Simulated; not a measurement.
# Ge2Sb2Te5: pressure series

The parent structure is Ge₂Sb₂Te₅ (space group P-3m1, No. 164).

```
CELL_PARAMETERS angstrom
      4.29328     0.00000     0.00000
     -2.14664     3.71809     0.00000
      0.00000     0.00000    17.63419
ATOMIC_POSITIONS crystal
  Te 0.00000 0.00000 0.00000
  Ge 0.66667 0.33333 0.09824
  Ge 0.33333 0.66667 0.90176
  Te 0.33333 0.66667 0.19409
  Te 0.66667 0.33333 0.80591
  Sb 0.00000 0.00000 0.30944
  Sb 0.00000 0.00000 0.69056
  Te 0.66667 0.33333 0.40641
  Te 0.33333 0.66667 0.59359
```

Cell and atoms are relaxed at each pressure.

Levels (PAW): PBE (420 eV, spin-orbit coupling left out); PBEsol (420 eV, scalar-relativistic without spin-orbit coupling).

The base cell above is that of PBE; each level relaxes its own structures.

```json
[
 {"case": "pressure 0.9 GPa", "lattice parameter a, PBE": "4.270 Å", "lattice parameter a, PBEsol": "4.200 Å"},
 {"case": "pressure 2.1 GPa", "lattice parameter a, PBE": "4.240 Å", "lattice parameter a, PBEsol": "4.171 Å"},
 {"case": "pressure 4.5 GPa", "lattice parameter a, PBE": "4.183 Å", "lattice parameter a, PBEsol": "4.118 Å"},
 {"case": "pressure 9 GPa", "lattice parameter a, PBE": "4.085 Å", "lattice parameter a, PBEsol": "4.010 Å"},
 {"case": "pressure 15 GPa", "lattice parameter a, PBE": "3.961 Å", "lattice parameter a, PBEsol": "3.891 Å"},
 {"case": "pressure 22.5 GPa", "lattice parameter a, PBE": "3.744 Å", "lattice parameter a, PBEsol": "3.691 Å"}
]
```

PBE lies above PBEsol in every row, by 0.053 Å to 0.074 Å. They put the cases in the same order.

The mesh was chosen for an insulator and is coarse for the cases at high pressure that have no gap. Load acts through the strain it causes; cell and atoms are relaxed under it. Stability against distortions was not tested. No other phases were tried under pressure. All final runs are without spin polarisation.
